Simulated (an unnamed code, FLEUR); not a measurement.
A FLEUR input for a self-consistent single point of CdSe (P6_3mc, 4 atoms in the cell) (DFT, PBE, all-electron FLAPW (FLEUR), scalar-relativistic valence):

Input of the input generator:

```
CdSe
&input film=f /
4.3460897996 0.0000000465 0.0000000000
-2.1730449401 3.7638241503 0.0000000000
0.0000000000 0.0000000000 7.0898400000
1.8897261246
1.0 1.0 1.0

4
48 0.6666666667 0.3333333333 0.4999500000
48 0.3333333333 0.6666666667 0.9999500000
34 0.6666666667 0.3333333333 0.8759100000
34 0.3333333333 0.6666666667 0.3759100000

&comp jspins=1 /
&kpt div1=7 div2=7 div3=4 gamma=t /
&end /
```

```xml
<?xml version="1.0" encoding="UTF-8" standalone="no"?>
<fleurInput fleurInputVersion="0.39">
   <comment>
      CdSe                                                                                                
   </comment>
   <calculationSetup>
      <cutoffs Kmax="4.3" Gmax="17.2" GmaxXC="17.2" numbands="0"/>
      <scfLoop itmax="60" minDistance="0.00001" maxIterBroyd="40" imix="Anderson" alpha="0.05" precondParam="0.0" spinf="2.0"/>
      <coreElectrons ctail="T" frcor="F" kcrel="0" coretail_lmax="0"/>
      <xcFunctional name="pbe" relativisticCorrections="F"/>
      <magnetism jspins="1"/>
      <soc l_soc="F" theta="0.0" phi="0.0" spav="F"/>
      <expertModes spex="0" secvar="F"/>
      <geometryOptimization l_f="T" forcealpha="1.0" forcemix="BFGS" epsdisp="0.00001" epsforce="0.00001"/>
      <ldaU l_linMix="F" mixParam="0.05" spinf="1.0"/>
   </calculationSetup>
   <cell>
      <bzIntegration valenceElectrons="68.0" mode="hist" fermiSmearingEnergy="0.0001">
         <kPointListSelection listName="default-1"/>
         <!-- k-points included here -->
         <xi:include xmlns:xi="http://www.w3.org/2001/XInclude" href="kpts.xml"> </xi:include>
      </bzIntegration>
      <!-- symmetry operations included here -->
      <xi:include xmlns:xi="http://www.w3.org/2001/XInclude" href="sym.xml"> </xi:include>
      <bulkLattice scale="1.0">
         <bravaisMatrix>
            <row-1>    8.2129194341616980     0.0000000878722648     0.0000000000000000</row-1>
            <row-2>   -4.1064597932368123     7.1125968252223064     0.0000000000000000</row-2>
            <row-3>    0.0000000000000000     0.0000000000000000    13.3978558672340622</row-3>
         </bravaisMatrix>
      </bulkLattice>
   </cell>
   <atomSpecies>
      <species name="Cadmium (Cd)" element="Cd" atomicNumber="48">
         <mtSphere radius="2.35" gridPoints="811" logIncrement="0.016"/>
         <atomicCutoffs lmax="10" lnonsphr="8"/>
         <electronConfig flipSpins="F">
            <coreConfig>(1s1/2) (2s1/2) (2p1/2) (2p3/2) (3s1/2) (3p1/2) (3p3/2) (4s1/2) (3d3/2) (3d5/2)</coreConfig>
            <valenceConfig>(4p1/2) (4p3/2) (5s1/2) (4d3/2) (4d5/2)</valenceConfig>
         </electronConfig>
         <energyParameters s="5" p="5" d="4" f="4"/>
         <lo type="SCLO" l="1" n="4" eDeriv="0"/>
         <lo type="HELO" l="2" n="5" eDeriv="0"/>
      </species>
      <species name="Selenium (Se)" element="Se" atomicNumber="34">
         <mtSphere radius="2.35" gridPoints="811" logIncrement="0.015"/>
         <atomicCutoffs lmax="10" lnonsphr="8"/>
         <electronConfig flipSpins="F">
            <coreConfig>(1s1/2) (2s1/2) (2p1/2) (2p3/2) (3s1/2) (3p1/2) (3p3/2)</coreConfig>
            <valenceConfig>(4s1/2) (3d3/2) (3d5/2) (4p1/2) (4p3/2)</valenceConfig>
            <stateOccupation state="(4p1/2)" spinUp="0.6666666666667" spinDown="0.6666666666667"/>
            <stateOccupation state="(4p3/2)" spinUp="1.3333333333333" spinDown="1.3333333333333"/>
         </electronConfig>
         <energyParameters s="4" p="4" d="3" f="4"/>
         <lo type="HELO" l="2" n="4" eDeriv="0"/>
      </species>
   </atomSpecies>
   <atomGroups>
      <atomGroup species="Cadmium (Cd)">
         <relPos label="                   1">-1.000/3.000 1.000/3.000 .4999500000</relPos>
         <relPos label="                   2">1.000/3.000 -1.000/3.000 -.0000500000</relPos>
         <force calculate="T" relaxXYZ="TTT"/>
      </atomGroup>
      <atomGroup species="Selenium (Se)">
         <relPos label="                   3">-1.000/3.000 1.000/3.000 -.1240900000</relPos>
         <relPos label="                   4">1.000/3.000 -1.000/3.000 .3759100000</relPos>
         <force calculate="T" relaxXYZ="TTT"/>
      </atomGroup>
   </atomGroups>
   <output dos="F" band="F" slice="F">
      <checks vchk="F" cdinf="F"/>
      <bandDOS minEnergy="-.5*Htr" maxEnergy="0.5*Htr" sigma="0.015" storeEVData="T"/>
      <vacuumDOS vacdos="F" integ="F" star="F" nstars="0" locx1="0.0" locy1="0.0" locx2="0.0" locy2="0.0" nstm="0" tworkf="0.0"/>
      <unfoldingBand unfoldBand="F" supercellX="1" supercellY="1" supercellZ="1"/>
      <plotting iplot="0" polar="F">
         <plot TwoD="T" vec1="  1.0  0.0  0.0" vec2="  0.0  1.0  0.0" vec3="  0.0  0.0  1.0" zero="  0.0  0.0  0.0" file="plot"/>
      </plotting>
      <chargeDensitySlicing numkpt="0" minEigenval="0.0" maxEigenval="0.0" nnne="0" pallst="F"/>
      <specialOutput eonly="F"/>
      <magneticCircularDichroism mcd="F" energyLo="-10.0" energyUp="0.0"/>
   </output>
  <!-- We include the file relax.xml here to enable relaxations (see documentation) -->
  <xi:include xmlns:xi="http://www.w3.org/2001/XInclude" href="relax.xml"> <xi:fallback/> </xi:include>
</fleurInput>
```

### Question
Give the unnamed-code input for the same structure, mesh and functional, with fixed occupations in place of the small smearing, since the crystal has a gap.

### Answer
This is the input that was run; spellings and numerical settings could be chosen otherwise.

Unnamed-code input:
```yaml
crystal:
  lattice:
    - [4.346090, 0.000000, 0.000000]
    - [-2.173045, 3.763824, 0.000000]
    - [0.000000, 0.000000, 7.089840]
  atoms:
    - { symbol: Cd, position_ang: [2.173047, 1.254607, 3.544566] }
    - { symbol: Cd, position_ang: [-0.000002, 2.509217, 7.089486] }
    - { symbol: Se, position_ang: [2.173047, 1.254607, 6.210062] }
    - { symbol: Se, position_ang: [-0.000002, 2.509217, 2.665142] }
basis:
  ecutwfc: 420.0 eV
kpoints:
  mp_grid:
    grid: [7, 7, 4]
hamiltonian:
  xc: pbe
  pseudopotentials:
    paw: { folder: ./paw }
    kind: paw
scf:
  occupations:
    method: fixed
output:
  forces: true
  eigenvalues: true
  stress: true
```

Basis, cutoffs, solver keys and any potentials are the target program's own. This input uses DFT, PBE, plane waves, PAW files. Both were run: largest force 0.006 eV/Å in FLEUR and 0.005 in the unnamed code; gap on the mesh 0.616 eV in FLEUR and 0.600 in the unnamed code.

On FLEUR: the starting cell comes from a database of computed structures (which also holds hypothetical and non-ambient phases and stackings), without a prior relaxation at this level. Values depend on the basis (sphere radii, cutoffs, local orbitals), which need not be converged.

On the unnamed code: the starting cell comes from a database of computed structures (which also holds hypothetical and non-ambient phases and stackings), without a prior relaxation at this level.
